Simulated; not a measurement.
Results of r²SCAN+rVV10 (PAW) for AlB2-type AlB2.

Settings: plane-wave cutoff 560 eV, 24×24×18 k mesh (along the axes of the cell as run), Fermi–Dirac smearing 0.05 eV, scalar-relativistic PAW data made under PBE.

Response to compression and expansion:

Shape and atoms are relaxed at each volume.

```
V (Å³/atom)  P (GPa)  c (Å)  a (Å)
-----------  -------  -----  -----
8.098           8.33  3.205  2.958
8.267           3.97  3.236  2.975
8.436           0.00  3.266  2.991
8.604          -3.59  3.296  3.007
8.773          -6.83  3.325  3.023
```

Note: the bulk modulus comes from volumes at which shape and atoms were relaxed.

The program is an electronic-structure code.
